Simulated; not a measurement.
**A computed series for SiO2: pressure series**

The parent structure is SiO2 in the rutile structure (space group P4_2/mnm, No. 136).

Space group P4₂/mnm (No. 136); a = b = 4.185 Å, c = 2.669 Å, α = β = γ = 90.00°

```
atom  site  symmetry       x       y       z
----  ----  --------  ------  ------  ------
Si      2a      m.mm  0.0000  0.0000  0.0000
O       4f      m.2m  0.3061  0.3061  0.0000
```

Cell and atoms are relaxed at each pressure.

All numbers come from Kohn–Sham DFT with the r2SCAN functional, run with PAW and 500 eV plane waves, spin-orbit coupling left out.

```tsv
change	band gap	electron mass	lattice parameter a
base	6.51 eV	0.38 mₑ along c, 0.48 mₑ across (at Γ)	4.185 Å
pressure −2 GPa	6.41 eV	0.37 mₑ along c, 0.48 mₑ across (at Γ)	4.197 Å
pressure −1 GPa	6.46 eV	0.38 mₑ along c, 0.48 mₑ across (at Γ)	4.191 Å
pressure 3 GPa	6.67 eV	0.38 mₑ along c, 0.49 mₑ across (at Γ)	4.169 Å
pressure 7 GPa	6.87 eV	0.39 mₑ along c, 0.50 mₑ across (at Γ)	4.149 Å
pressure 15 GPa	7.26 eV	0.39 mₑ along c, 0.52 mₑ across (at Γ)	4.113 Å
pressure 30 GPa	7.83 eV	0.26 mₑ along c, 0.84 mₑ across (at Γ)	4.056 Å
pressure 50 GPa	7.91 eV	0.25 mₑ along c, 0.81 mₑ across (at Γ)	3.995 Å
pressure 75 GPa	7.98 eV	0.25 mₑ along c, 0.79 mₑ across (at Γ)	3.932 Å
pressure 100 GPa	8.04 eV	0.24 mₑ along c, 0.78 mₑ across (at Γ)	3.880 Å
```

Load acts through the strain it causes; cell and atoms are relaxed under it. Masses are band curvatures over ±0.01 Å⁻¹ around the edge. No phonon test of stability was made. All rows keep the tetragonal rutile structure, and no other phases were tried under pressure. Real rutile-type SiO2 (stishovite) distorts to the orthorhombic CaCl2 type at high pressure, so the rows at 75 and 100 GPa describe a structure held by symmetry.
